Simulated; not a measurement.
Start from SiO2 (space group P3_121, No. 152).

```xyz
9
Lattice="5.0221 0.0000 0.0000 -2.5111 4.3493 0.0000 0.0000 0.0000 5.5103" Properties=species:S:1:pos:R:3 pbc="T T T"
Si     2.3942     0.0000     1.8368
Si    -1.1971     2.0734     3.6735
Si     1.3140     2.2759     0.0000
O      1.4405     1.1107     1.1303
O      3.3399     0.6922     2.9670
O      2.7527     2.5464     4.8038
O     -1.0705     3.2385     2.5433
O      0.2417     1.8029     4.3800
O      0.8289     3.6571     0.7065
```

Cartesian axes are those of the cell as printed.

Level of theory: PBE (PAW; 420 eV plane waves; scalar-relativistic without spin-orbit coupling).

Base values:

- Pressure: 0.0 kbar
- Shortest interatomic distance: 1.626 Å

The change: tensor shear ε_yz = +0.18 % (engineering shear γ = 0.0036), atoms relaxed at fixed cell.

Task: Estimate the effect on the pressure, shortest interatomic distance and energy relative to the base.

Result: The pressure (mean of the normal stresses, compression positive) hardly moves (0.0 kbar against 0.1 kbar); the shortest interatomic distance stays essentially unchanged (1.626 Å against 1.625 Å); the energy is nearly the same.

The base cell is relaxed; only the changed cell carries an imposed strain. No phonon test of stability was made.
